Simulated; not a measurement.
A bare Mg wire along [0001], 13 atoms a period, stretched and compressed along its axis from its relaxed period of 4.847 Å, atoms relaxed at each length.

Computed with PBE (plane waves to 420 eV, PAW). Mesh 1×1×12. No spin polarisation. Periodic along z alone, with about 11 Å of vacuum beside it. An idealised model, cut from the bulk lattice. Only distortions within the start's symmetry and period were free. Buckling under compression is shut out by symmetry and the short period. Energies are free energies at a Fermi–Dirac width of 0.05 eV, from the unstrained cell.

```json
[
 {"strain (%)": "-3.0", "energy (meV a period)": "[?]", "axial force (nN)": "[?]"},
 {"strain (%)": "-1.5", "energy (meV a period)": "+20", "axial force (nN)": "-0.90"},
 {"strain (%)": "0.0", "energy (meV a period)": "0", "axial force (nN)": "-0.02"},
 {"strain (%)": "+1.5", "energy (meV a period)": "+17", "axial force (nN)": "+0.76"},
 {"strain (%)": "+3.0", "energy (meV a period)": "+63", "axial force (nN)": "+1.24"},
 {"strain (%)": "+6.0", "energy (meV a period)": "[?]", "axial force (nN)": "[?]"}
]
```

Problem. What belongs in the gaps?

Solution. 
- +6.0, energy (meV a period): +198
- +6.0, axial force (nN): +1.65
- -3.0, energy (meV a period): +80
- -3.0, axial force (nN): -1.76
